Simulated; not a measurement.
**A short convergence ladder for CrO (C2/c, 4 atoms in the cell)**

```xyz
4
Lattice="2.0949 -2.1010 0.0000 2.0949 2.1010 0.0000 -0.0126 0.0000 5.2637" Properties=species:S:1:pos:R:3 pbc="T T T"
Cr     1.0475     1.0505     0.0000
Cr     1.0412    -1.0505     2.6318
O      2.0855     0.0058     3.9478
O      2.0918    -0.0058     1.3159
```
Moments meant for the start (each program seeds them in its own way; μB, in the order of the atoms Cr Cr O O): 3.0 3.0 0.0 0.0.

Base method: LDA (PW92), default PAW files made with PBE (plane waves).

Base settings: basis.ecutwfc = 420 eV; kpoints.mp_grid.grid = 8 8 4; hamiltonian.xc = lda; hamiltonian.pseudopotentials = {kind: paw} (the program's default PAW files); magnetization.spin_polarized = true; scf.occupations.method = gaussian; scf.occupations.width = 0.1 eV.

Core times come from one kind of shared machine, to one figure; runs under 30 s give none.

**The force threshold of a relaxation**

On CrO (P1, 4 atoms in the cell): one atom moved by 0.15 angstrom. The relaxation to 0.001 eV/Å started ferromagnetic and ended antiferromagnetic (Cr moments of 2.35 and -2.35 μB), so its path holds a change of magnetic order as well as the motion of the atoms.

In this ladder: relax = atoms.

The mesh stays at the base's, so the ladder's end is converged at best in this setting alone.

Only quantities that move along the ladder and can be compared are tabulated.

| relax.f_tol | largest force left (eV/Å) | relaxation steps | core time / last (rough) |
|---|---|---|---|
| 0.2 eV/Å | 0.0098 | 4 | 0.7 |
| 0.1 eV/Å | 0.0098 | 4 | 0.7 |
| 0.05 eV/Å | 0.0098 | 4 | 0.7 |
| 0.03 eV/Å | 0.0099 | 4 | 0.7 |
| 0.02 eV/Å | 0.0098 | 4 | 0.7 |
| 0.01 eV/Å | 0.0099 | 4 | 0.7 |
| 0.005 eV/Å | 0.0002 | 5 | 0.9 |
| 0.002 eV/Å | 0.0001 | 5 | 0.9 |
| 0.001 eV/Å | 0.0001 | 6 | 1 |

Coarsest relax.f_tol that holds the largest force left within 0.005 eV/Å of the last step, with all finer ones: 0.005 eV/Å; the step before is off by 0.0097 eV/Å.

On the base run: the starting cell comes from a database of computed structures (which also holds hypothetical and non-ambient phases and stackings), without a prior relaxation at this level. Its lattice was rescaled by up to half a per cent. Its magnetic order is ferromagnetic, as typed at the start; others were not searched systematically. The program warned that, by what it read of turns of the moments, another magnetic order lies lower. In the base run, with a pressure of about -13 GPa the cell is away from its equilibrium volume at this level.

Keys are those of the program.
